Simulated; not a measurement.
wurtzite ZnO, (0001) cell, strained to ZnO -2.0% (held in plane at the lattice of ZnO strained by -2 %): strain -2.00 and -2.00 % in plane, +1.81 % along the normal after relaxing.

```
CELL_PARAMETERS angstrom
      3.21390     0.00000     0.00000
     -1.60695     2.78331     0.00000
      0.00000     0.00000     5.38947
ATOMIC_POSITIONS crystal
  Zn 0.33333 0.66667 0.00317
  O  0.33333 0.66667 0.37283
  Zn 0.66667 0.33333 0.50317
  O  0.66667 0.33333 0.87283
```

Values marked by level come from PBE (plane waves to 420 eV, PAW); r2SCAN (plane waves to 500 eV, PAW); PBE with spin-orbit coupling (plane waves to 420 eV, PAW); HSE06 (plane waves to 420 eV, PAW); HSE06 with spin-orbit coupling (plane waves to 420 eV, PAW). Geometries and values that name no level are of the first. Values not marked SOC have no spin–orbit coupling; PBE gaps are too small against experiment. Its k-point mesh 12×12×6, Fermi–Dirac width 0.01 eV. HSE06 ran on meshes of its own (9×9×4, 6×6×3); its edges and gaps are taken over the mesh and over extra points off it, mostly where PBE has its edges.

All levels ran on one geometry.

```
level         mesh  gap (eV)  valence edge over the mean potential (eV)  conduction edge (eV)
---------  -------  --------  -----------------------------------------  --------------------
PBE        12×12×6      0.72                                       3.34                  4.05
r2SCAN     12×12×6      1.15                                       2.96                  4.11
HSE06        9×9×4      2.41                                       2.07                  4.48
PBE+SOC    12×12×6      0.70                                       3.35                  4.05
HSE06+SOC    6×6×3      2.41                                       2.07                  4.48
```
